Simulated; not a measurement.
Start of a relaxation of a one-dimensional Mg body, 11 atoms a period:

```xyz
11
Lattice="14.5000 0.0000 0.0000 0.0000 14.5000 0.0000 0.0000 0.0000 10.8869" Properties=species:S:1:pos:R:3 pbc="T T T"
Mg     8.8433     7.2500     0.0000
Mg     6.1521     8.4790     0.9897
Mg     6.9856     5.6403     1.9794
Mg     8.5851     8.1292     2.9691
Mg     5.6567     7.7082     3.9589
Mg     7.8926     5.7707     4.9486
Mg     7.8926     8.7293     5.9383
Mg     5.6567     6.7918     6.9280
Mg     8.5851     6.3708     7.9177
Mg     6.9856     8.8597     8.9074
Mg     6.1521     6.0210     9.8971
```

The numbers are results of PBE (plane waves to 420 eV, PAW), not measurements. Mesh 1×1×6. No spin polarisation. It repeats along c; a and b span vacuum. A hypothetical model. Fermi–Dirac width 0.05 eV. Atoms and the period are free.

Question: What does it relax into, and how much energy is released?

Answer: The free energy falls by 0.034 eV a period.

```xyz
11
Lattice="14.5000 0.0000 0.0000 0.0000 14.5000 0.0000 0.0000 0.0000 11.1526" Properties=species:S:1:pos:R:3 pbc="T T T"
Mg     8.7826     7.2500     0.0000
Mg     6.1924     8.4328     1.0139
Mg     6.9945     5.7004     2.0277
Mg     8.5338     8.0958     3.0417
Mg     5.7150     7.6906     4.0553
Mg     7.8668     5.8261     5.0695
Mg     7.8668     8.6739     6.0831
Mg     5.7150     6.8094     7.0973
Mg     8.5338     6.4042     8.1109
Mg     6.9945     8.7996     9.1249
Mg     6.1924     6.0672    10.1387
```
